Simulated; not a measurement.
Run on K3VSe4 (I-42m, 8 atoms in the cell): zone-centre phonon calculation.

Level of theory: LDA (PW92), default PAW files made with PBE (plane waves).

```
CELL_PARAMETERS angstrom
     -3.52137     3.52137     6.52099
      3.52137    -3.52137     6.52099
      3.52137     3.52137    -6.52099
ATOMIC_POSITIONS crystal
  K  0.50000 0.50000 0.00000
  K  0.75000 0.25000 0.50000
  K  0.25000 0.75000 0.50000
  V  0.00000 0.00000 0.00000
  Se 0.28921 0.90979 0.00000
  Se 0.09021 0.09021 0.37942
  Se 0.90979 0.28921 0.00000
  Se 0.71079 0.71079 0.62058
```

Reference input (self-consistent single point, DFT, LDA (PW92), plane waves, default PAW files made with PBE): basis.ecutwfc = 420 eV; kpoints.mp_grid.grid = 3 3 3; hamiltonian.xc = lda; hamiltonian.pseudopotentials = {kind: paw} (the program's default PAW files); scf.occupations.method = fermi_dirac; scf.occupations.width = 0.05 eV. This run's input differs from it in these lines:

```diff
@@ -26,8 +26,7 @@
   occupations:
-    method: fermi_dirac
-    width: 0.05
-output:
-  forces: true
-  eigenvalues: true
-  stress: true
+    method: fixed
+phonons:
+  method: dfpt
+  dielectric: true
+  rigid_motions: translations
```

Log, with long lists cut:

```
SCF iter   1: F=—  HF=-28889.176857 eV  |F-HF|=—  |Δ(HF+E_count)|=         —  Δρ=5.15e-3  dr2=1.48e-1  ethr=1.77e-3  ⟨swp⟩=4.6  Hψ=2628  notcnv=0  defer=125
all-band conjugate gradients solve this SCF's bands
preconditioner: auto → Resta (q_TF=auto, 2.258 Å⁻¹)
SCF iter   2: F=—  HF=-28889.226802 eV  |F-HF|=—  |Δ(HF+E_count)|=   4.99e-2  Δρ=1.29e-2  dr2=8.85e-1  ethr=1.42e-4  ⟨swp⟩=3.0  Hψ=1518  notcnv=0  defer=126
   [... lines left out ...]
SCF iter   8: F=—  HF=-28889.160274 eV  |F-HF|=—  |Δ(HF+E_count)|=   2.11e-7  Δρ=2.94e-6  dr2=3.83e-8  ethr=8.08e-10  ⟨swp⟩=2.0  Hψ=1513  notcnv=0  defer=83
SCF iter   9: F=—  HF=-28889.160274 eV  |F-HF|=—  |Δ(HF+E_count)|=   5.79e-8  Δρ=1.11e-6  dr2=6.38e-9  ethr=3.68e-11  ⟨swp⟩=2.0  Hψ=967  notcnv=0  defer=83
SCF iter  10: F=—  HF=-28889.160274 eV  |F-HF|=—  |Δ(HF+E_count)|=   3.02e-9  Δρ=2.10e-7  dr2=2.50e-10  ethr=6.14e-12  ⟨swp⟩=2.0  Hψ=952  notcnv=0  defer=83
SCF iter  11: F=-28889.160274 eV  HF=-28889.160274 eV  |F-HF|=4.00e-11  |Δ(HF+E_count)|=  2.40e-10  Δρ=1.00e-7  dr2=6.45e-11  ethr=1.00e-12  ⟨swp⟩=13.4  Hψ=5021  notcnv=0
SCF 1 converged in 11 iterations: F = -28889.160274 eV  dr2 = 6.45e-11
DFPT response loops at Γ: preconditioner auto → none (the input reference at scf.mixing.eps_inf says where Resta's filter doesn't serve); β = 0.50 …
── the response to a field inside a basis, on 4×4×4 k-points: an SCF that follows is theirs, and a resumed run solves both again ──
Crystal: 8 atoms, lattice volume = 323.443 Å³
Bands: 53, of which v1, the nominal top of the filled ones, is band 52 counted from 1 (51 counted from 0)
k-points: 11 of 64 (time reversal used)
Initial density: handed on by an earlier stage of this run
Initial wavefunctions: pseudopotential atomic-orbital guess (no wavefunctions were taken with the density)
Eigensolver: Dense (11 Hₖ)
   [... lines left out ...]
Free energy (F): -28889.160274 eV
Fermi energy:    2.107546 eV
   [... lines left out ...]
         33.18      1             0.0011
         33.19      1             0.0002
         66.74      1             0.0000
   [... 18 lines left out ...]
  optical modes at Γ + LO–TO along q̂ = [0.0000, 0.0000, 1.0000]:
      ω (cm⁻¹)  modes    IR ((D/Å)²/amu)
         33.18      2             0.0022
         66.74      1             0.0000
         69.74      1             0.0000
   [... 12 lines left out ...]
```

The first self-consistent solution converged in 11 iterations; with the second, on the 4×4×4 k-points, the run took 17 in all.

Summary of the result:
```
Item                                                                                                                                                                                       Value
----------------------------------------------------------------------------------------  ------------------------------------------------------------------------------------------------------
Free energy E − TS (on the zero of these files)                                                                                                                                   -28889.1603 eV
Top of the valence band (on the code's own zero)                                                                                                                                         2.11 eV
Gap on the k-point mesh                                                                                                                                                                  1.36 eV
Zone-centre frequencies (cm⁻¹; negative means imaginary)                                  0, 0, 0, 33, 33, 67, 70, 70, 81, 81, 92, 92, 96, 105, 107, 107, 112, 123, 126, 126, 228, 345, 349, 349
ε∞ at this k-point mesh, which may be far from converged in small-gap cells (xx, yy, zz)                                                                                        3.63, 3.63, 3.53
Born charges at this mesh (mean of the diagonal, e)                                                                       K 1.30, K 1.18, K 1.18, V 2.15, Se -1.45, Se -1.45, Se -1.45, Se -1.45
```

The starting cell comes from a database of computed structures (which also holds hypothetical and non-ambient phases and stackings), without a prior relaxation at this level: forces of 0.36 eV/Å remain on the Se atoms, so the frequencies aren't those of the LDA minimum. Its lattice was rescaled by up to half a per cent. The frequencies listed for the zone centre hold no LO-TO term.

Cost on one core of a shared machine: roughly 10 min.

Keys are those of the program.
